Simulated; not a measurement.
Base system: TaS$_{2}$ in the CdI2 type structure (space group P-3m1, No. 164; a = 3.366 Å, c = 5.954 Å; layered, stacked along the Cartesian z axis).

The values are results of r2SCAN+rVV10, without spin-orbit coupling, not measurements.

Before the change:

| Quantity | Value |
|---|---|
| Volume per atom | 19.48 Å³ |

One thing is altered: the layers are restacked (two layers a cell, second turned by 180° and not shifted, start P6_3/mmc; a/√3 is a third of the long diagonal of a hexagonal layer's cell, and shifts in brackets are in units of the in-plane vectors) and relaxed.

Starting cell:

```
CELL_PARAMETERS angstrom
     -1.68322    -2.91543     0.00000
     -1.68322     2.91543     0.00000
      0.00000     0.00000   -11.90869
ATOMIC_POSITIONS crystal
  S  0.66667 0.33333 0.00000
  Ta 0.00000 0.00000 0.87244
  S  0.33333 0.66667 0.74489
  S  0.33333 0.66667 0.50000
  Ta 0.00000 0.00000 0.37244
  S  0.66667 0.33333 0.24489
```

Q: What happens to the energy relative to the base?

A: The energy increases by 0.03 eV/atom (to 0.01 eV only: unlike meshes or grids).

Q: What happens to the volume per atom?

A: The volume per atom goes up by 1.86 Å³, from 19.48 Å³ to 21.34 Å³.

Stability against distortions was not tested. All final runs are without spin polarisation. An odd electron count without spin: TaS2.
